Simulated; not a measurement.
Cell and atoms of amorphous Hf$_{18}$O$_{39}$Y$_{2}$: The frame is taken from the quench, at a set temperature of 300 K (mean kinetic temperature of the stretch 318 K), run with the CHGNet potential and a short-range wall. O atoms were pushed apart under 1.9 Å during the dynamics, to hinder bonds among them. The volume is set by the preparation, not predicted. It is a model cell: composition and starting density were chosen by hand, and all elements were melted together. The stretch lasted under a few ps.

```yaml
crystal:
  lattice:
    - [9.17614, 0.00000, 0.00000]
    - [0.00000, 9.17614, 0.00000]
    - [0.00000, 0.00000, 9.17614]
  atoms:
    - { symbol: Hf, position: [0.33923, 0.84557, 0.68239] }
    - { symbol: Hf, position: [0.91264, 0.68383, 0.77797] }
    - { symbol: Hf, position: [0.04734, 0.83287, 0.43047] }
    - { symbol: Hf, position: [0.32802, 0.52304, 0.37210] }
    - { symbol: Hf, position: [0.36266, 0.37305, 0.05065] }
    - { symbol: Hf, position: [0.48794, 0.97602, 0.99510] }
    - { symbol: Hf, position: [0.82358, 0.85569, 0.07246] }
    - { symbol: Hf, position: [0.50333, 0.14919, 0.34256] }
    - { symbol: Hf, position: [0.17216, 0.02064, 0.14537] }
    - { symbol: Hf, position: [0.98754, 0.28958, 0.97887] }
    - { symbol: Hf, position: [0.70631, 0.45974, 0.22691] }
    - { symbol: Hf, position: [0.83740, 0.12672, 0.29977] }
    - { symbol: Hf, position: [0.79523, 0.40753, 0.57540] }
    - { symbol: Hf, position: [0.60295, 0.63030, 0.93198] }
    - { symbol: Hf, position: [0.13939, 0.18919, 0.52599] }
    - { symbol: Hf, position: [0.19981, 0.50237, 0.69959] }
    - { symbol: Hf, position: [0.19731, 0.71525, 0.01050] }
    - { symbol: Hf, position: [0.43346, 0.25381, 0.72368] }
    - { symbol: O, position: [0.60172, 0.80228, 0.08403] }
    - { symbol: O, position: [0.78794, 0.61665, 0.08740] }
    - { symbol: O, position: [0.72660, 0.55427, 0.75458] }
    - { symbol: O, position: [0.41047, 0.33492, 0.26275] }
    - { symbol: O, position: [0.90123, 0.81781, 0.60821] }
    - { symbol: O, position: [0.78611, 0.55471, 0.42040] }
    - { symbol: O, position: [0.26811, 0.93272, 0.96653] }
    - { symbol: O, position: [0.38132, 0.46495, 0.57032] }
    - { symbol: O, position: [0.06619, 0.05845, 0.34366] }
    - { symbol: O, position: [0.88996, 0.18006, 0.81915] }
    - { symbol: O, position: [0.39107, 0.02481, 0.21338] }
    - { symbol: O, position: [0.99915, 0.76536, 0.97266] }
    - { symbol: O, position: [0.17752, 0.66922, 0.45616] }
    - { symbol: O, position: [0.38086, 0.15678, 0.52148] }
    - { symbol: O, position: [0.14903, 0.80639, 0.20410] }
    - { symbol: O, position: [0.37975, 0.45365, 0.84782] }
    - { symbol: O, position: [0.06947, 0.48617, 0.90546] }
    - { symbol: O, position: [0.17547, 0.95210, 0.56004] }
    - { symbol: O, position: [0.42355, 0.73725, 0.87962] }
    - { symbol: O, position: [0.87145, 0.32191, 0.16449] }
    - { symbol: O, position: [0.75174, 0.82100, 0.86485] }
    - { symbol: O, position: [0.86175, 0.86638, 0.29358] }
    - { symbol: O, position: [0.67121, 0.07530, 0.14286] }
    - { symbol: O, position: [0.44655, 0.18559, 0.94035] }
    - { symbol: O, position: [0.58331, 0.43770, 0.04551] }
    - { symbol: O, position: [0.68686, 0.28559, 0.36241] }
    - { symbol: O, position: [0.19976, 0.27177, 0.72660] }
    - { symbol: O, position: [0.49249, 0.00002, 0.75151] }
    - { symbol: O, position: [0.46735, 0.76896, 0.53580] }
    - { symbol: O, position: [0.17018, 0.71761, 0.76560] }
    - { symbol: O, position: [0.27781, 0.55447, 0.14021] }
    - { symbol: O, position: [0.90445, 0.20535, 0.51050] }
    - { symbol: O, position: [0.53638, 0.59605, 0.30525] }
    - { symbol: O, position: [0.64224, 0.26608, 0.66398] }
    - { symbol: O, position: [0.66992, 0.02088, 0.44842] }
    - { symbol: O, position: [0.97800, 0.49538, 0.64548] }
    - { symbol: O, position: [0.18352, 0.24121, 0.05923] }
    - { symbol: O, position: [0.16706, 0.36632, 0.41780] }
    - { symbol: O, position: [0.96189, 0.04977, 0.07845] }
    - { symbol: Y, position: [0.74308, 0.04534, 0.68969] }
    - { symbol: Y, position: [0.64210, 0.77573, 0.39198] }
```

Computed with PBE, scalar-relativistic without spin-orbit coupling (plane waves to 420 eV, PAW). Sampling: the zone centre alone; Fermi-Dirac width 0.02 eV; no spin polarisation.

### Question
What static pressure (without the ions' kinetic part) does the frame have on this sampling and cutoff?

### Answer
3.13 GPa

### Question
Give the DFT forces beside those of the CHGNet potential, and the mean absolute difference of the components.

### Answer

```
atom     Fx     Fy     Fz  Fx CHGNet  Fy CHGNet  Fz CHGNet
----  -----  -----  -----  ---------  ---------  ---------
Hf1    0.83   0.99  -0.75       0.52       0.51      -0.63
Hf2    0.81  -0.88  -0.46       0.61      -0.76      -0.30
Hf3   -0.44   0.03  -0.34      -0.19       0.28      -0.36
Hf4    0.04   0.58  -0.59       0.11       0.41      -0.64
Hf5    0.11  -0.85  -0.12       0.35      -0.77       0.03
Hf6    0.10   0.26   0.31       0.24       0.25       0.25
Hf7    0.32   0.45   1.45       0.27       0.39       1.20
Hf8    0.96   0.44   1.22       0.99       0.68       0.94
Hf9   -0.73   1.35   0.40      -0.71       1.07       0.65
Hf10  -0.78  -0.38  -0.87      -0.79      -0.36      -0.84
Hf11  -0.02   1.66  -0.42      -0.28       1.58      -0.25
Hf12   0.34  -0.79  -1.06       0.13      -0.61      -0.63
Hf13  -0.21  -0.73   0.23      -0.10      -0.89       0.19
Hf14   1.17  -1.61   0.06       1.19      -1.44       0.03
Hf15  -0.52  -0.11  -0.18      -0.39       0.03      -0.33
Hf16  -0.64  -0.97  -0.55      -0.52      -0.67      -0.27
Hf17   1.77  -1.64  -0.52       1.66      -1.44      -0.72
Hf18   0.22   0.22  -0.04       0.27       0.03       0.14
O19   -0.78   0.93   1.10      -0.88       0.93       0.90
O20    0.26   0.64  -0.20       0.36       0.70      -0.10
O21   -0.05   0.25   0.20       0.00       0.32       0.32
O22    0.69  -0.91   0.45       0.69      -0.75       0.45
O23   -0.08   0.43  -0.68      -0.11       0.30      -0.46
O24   -0.04   0.57  -0.16      -0.11       0.42      -0.19
O25   -0.31   0.02  -0.04      -0.14       0.00      -0.20
O26    0.50  -0.51   1.65       0.38      -0.54       1.43
O27    0.20   0.30  -0.29       0.12       0.23      -0.40
O28    0.01   0.36   0.29       0.27       0.55       0.37
O29   -0.72  -0.87  -1.08      -0.84      -0.95      -1.26
O30   -1.67   0.47  -0.80      -1.44       0.45      -0.64
O31    0.51  -1.08   0.70       0.53      -1.09       0.68
O32   -0.52   0.09   0.00      -0.40       0.12       0.12
O33   -0.01   0.97   0.42      -0.04       1.29       0.40
O34    0.07   0.22  -0.84       0.04       0.26      -0.98
O35    0.22   0.35   0.37       0.14       0.27       0.41
O36    1.01   0.19   1.56       0.97       0.22       1.49
O37   -0.44   0.78  -0.28      -0.48       0.80      -0.18
O38    1.01  -0.81  -0.29       1.00      -0.70      -0.29
O39   -0.67   0.74  -1.62      -0.57       0.45      -1.53
O40   -0.32   0.03   0.37      -0.25      -0.01       0.13
O41   -0.21  -0.74   0.08      -0.05      -0.73       0.29
O42    0.26   0.67   0.04       0.23       0.54      -0.07
O43   -0.76   0.33  -0.62      -0.77       0.22      -0.61
O44   -0.61   0.06   0.58      -0.62       0.05       0.44
O45   -0.26  -0.49  -0.76      -0.22      -0.29      -0.72
O46    0.21   0.16   0.58       0.01      -0.09       0.63
O47   -0.99   0.38   1.14      -1.19       0.31       1.19
O48   -0.12  -0.73  -0.29      -0.10      -0.64      -0.33
O49   -0.35   0.50  -0.22      -0.43       0.40      -0.21
O50    0.47   0.33   0.74       0.52       0.36       0.50
O51   -1.24  -0.84  -0.41      -1.25      -1.14      -0.44
O52   -0.59   0.10   0.31      -0.70       0.27       0.27
O53   -0.26   0.13  -0.29      -0.17       0.16      -0.42
O54    0.91   0.60   0.21       0.97       0.51       0.21
O55   -0.20  -1.08   0.45      -0.30      -0.95       0.42
O56   -0.16  -0.23   0.09      -0.31      -0.31       0.17
O57   -0.40  -0.04   0.21      -0.18      -0.08       0.16
Y58    0.83   0.00  -0.45       0.62      -0.14      -0.28
Y59    1.23  -0.30   0.02       1.33      -0.04      -0.11
```
(forces in eV/Å)
Mean absolute difference 0.114 eV/Å against an r.m.s. DFT component of 0.67 eV/Å.
